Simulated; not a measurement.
Cell A: Al2O3 (corundum, R-3c), 10 atoms in the cell, k-point mesh 8×8×8 on the run's own vectors.
```cif
data_Al4O6
_chemical_formula_sum 'Al4 O6'
_space_group_name_H-M_alt 'P 1'
_space_group_IT_number 1
_cell_length_a 4.80788
_cell_length_b 4.80788
_cell_length_c 5.18063
_cell_angle_alpha 62.353
_cell_angle_beta 62.353
_cell_angle_gamma 60.000
loop_
_space_group_symop_operation_xyz
  'x, y, z'
loop_
_atom_site_label
_atom_site_type_symbol
_atom_site_fract_x
_atom_site_fract_y
_atom_site_fract_z
_atom_site_occupancy
Al1 Al 0.14789 0.14789 0.55634 1
Al2 Al 0.85211 0.85211 0.44366 1
Al3 Al 0.35211 0.35211 0.94366 1
Al4 Al 0.64789 0.64789 0.05634 1
O1 O 0.25000 0.55615 0.25000 1
O2 O 0.75000 0.44385 0.75000 1
O3 O 0.55615 0.94385 0.25000 1
O4 O 0.44385 0.05615 0.75000 1
O5 O 0.94385 0.25000 0.25000 1
O6 O 0.05615 0.75000 0.75000 1
```

Cell B: Ti2O3 (corundum, R-3c), 10 atoms in the cell; spin state with PBE: run without spin, k-point mesh 8×8×8 on the run's own vectors.
```yaml
crystal:
  lattice:
    - [-2.54971, 4.41623, 0.00000]
    - [-5.09943, 0.00000, 0.00000]
    - [-2.54971, 1.47208, 4.67134]
  atoms:
    - { symbol: Ti, position: [0.34528, 0.34528, 0.96416] }
    - { symbol: Ti, position: [0.65472, 0.65472, 0.03584] }
    - { symbol: Ti, position: [0.15472, 0.15472, 0.53584] }
    - { symbol: Ti, position: [0.84528, 0.84528, 0.46416] }
    - { symbol: O, position: [0.56225, 0.25000, 0.25000] }
    - { symbol: O, position: [0.43775, 0.75000, 0.75000] }
    - { symbol: O, position: [0.25000, 0.93775, 0.25000] }
    - { symbol: O, position: [0.75000, 0.06225, 0.75000] }
    - { symbol: O, position: [0.93775, 0.56225, 0.25000] }
    - { symbol: O, position: [0.06225, 0.43775, 0.75000] }
```

Cell C: Cr2O3 (corundum, R-3c), 10 atoms in the cell; spin state with PBE: moments up on 2 and down on 2 atoms, net moment 0.0 μB a cell, k-point mesh 8×8×8 on the run's own vectors.
```
CELL_PARAMETERS angstrom
     -2.46931     4.27697     0.00000
     -4.93862     0.00000     0.00000
     -2.46931     1.42566     4.60230
ATOMIC_POSITIONS crystal
  Cr 0.34527 0.34527 0.96418
  Cr 0.65472 0.65472 0.03583
  Cr 0.15472 0.15472 0.53583
  Cr 0.84527 0.84527 0.46418
  O  0.25000 0.56146 0.25000
  O  0.75000 0.43854 0.75000
  O  0.56146 0.93854 0.25000
  O  0.43854 0.06146 0.75000
  O  0.93854 0.25000 0.25000
  O  0.06146 0.75000 0.75000
```
Directions of the spins with PBE, in the order of the atoms (0 for none): - + + - 0 0 0 0 0 0.

All numbers come from an electronic-structure code, plane waves with PAW, its PAW set soft_1, cutoff 500 eV. The structures are at rest with PBE; other levels are single points on them. Neutral cells; Fermi-Dirac smearing of at most 0.05 eV in the solids, energies taken to zero width. The lattices are those relaxed with PBE, so at other levels the solids can be strained. Cells are local rest points, mostly with their start's symmetry. The d electrons get no Hubbard U. No search over spin orders was made beyond those shown. A dispersion term ran beside these levels; it doesn't touch the electrons. Gaps are highest filled to lowest empty Kohn-Sham level on the run's k-point mesh, states of defects and surfaces included; edges off the mesh make the true gap smaller, and under 0.08 eV counts as none; a gap is called direct where the least direct separation is within 0.02 eV of it.

Put the candidates in order of band gap (eV), lowest first, for r2SCAN.

B (none), C (2.57), A (6.74 (direct))
